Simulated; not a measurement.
The reference is a 20-atom supercell of KNbO$_{3}$ in the cubic perovskite structure (space group Pm-3m, No. 221; a = 3.986 Å) at its relaxed geometry.

Computed with PBEsol, PAW, 420 eV (spin-orbit coupling left out).

Base values:

| Item | Result |
|---|---|
| Pressure | 0.0 GPa |
| Gap of the supercell | 1.53 eV |

Perturbation: one K atom is replaced by Na, atoms relaxed at fixed cell, starting from a slightly rattled geometry.

Task: What happens to the total moment of the cell, pressure, gap of the supercell, largest displacement of a host atom from its site in the perfect cell and shift of the substituted atom off its lattice site?

Result: The total moment of the cell amounts to 0.0 μB; the pressure goes from zero to 0.3 GPa; the gap of the supercell grows by 0.336 eV to 1.86 eV; the largest displacement of a host atom from its site in the perfect cell amounts to 0.17 Å; the shift of the substituted atom off its lattice site comes out as 0.19 Å.

The magnetic state is the one reached from the starting moments; the real material's order can differ, and small cells can't hold many antiferromagnetic ones. In so small a cell the defect repeats every few ångströms: this is an ordered compound, not a dilute defect. Starting moments died away, wholly or in part, for Na on a K site; another magnetic solution may exist. Many cubic perovskites are stable only at high temperature; tilts and polar distortions were not tested. The defect cell is spin-polarised and ends with 0.0 μB. This is not the structure that KNbO3 has at room temperature and ambient pressure.
